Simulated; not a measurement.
Base system: GaSb in the zinc blende structure (space group F-43m, No. 216; a = 6.1115 Å). Axes: x, y, z lie along the cube axes.

All numbers come from PBEsol, no spin-orbit coupling.

Modification: a free-standing slab of 7 layers (14 atoms, 2 a layer) is cut normal to [110], with 15 Å of vacuum and the in-plane cell held at bulk. The atoms are then relaxed, with no change of the surface periodicity (1×1).

Predict the new excess energy per area of both faces.

The excess energy per area of both faces (slab less bulk energy over the cell's area: twice a surface energy) comes out as 1.1 J/m² (uncertain by up to 0.08 J/m²).

Estimate the effect on the valence-band top at Γ.

The valence-band top at Γ (three highest levels, from the VBM) amounts to 0.00, -0.19, -0.40 eV.

Predict the new gap character.

The gap character amounts to indirect, Γ → Z (here Z is the in-plane zone edge along the cube axis [001], not along the slab normal).

Slab and bulk use different k-meshes, which limits the precision of the excess energy. With Sb present, leaving out spin-orbit coupling can change the band edges. Whether these cells are dynamically stable was not tested. All final runs are without spin polarisation. Labels are those of the standard path for the cell's own space group.
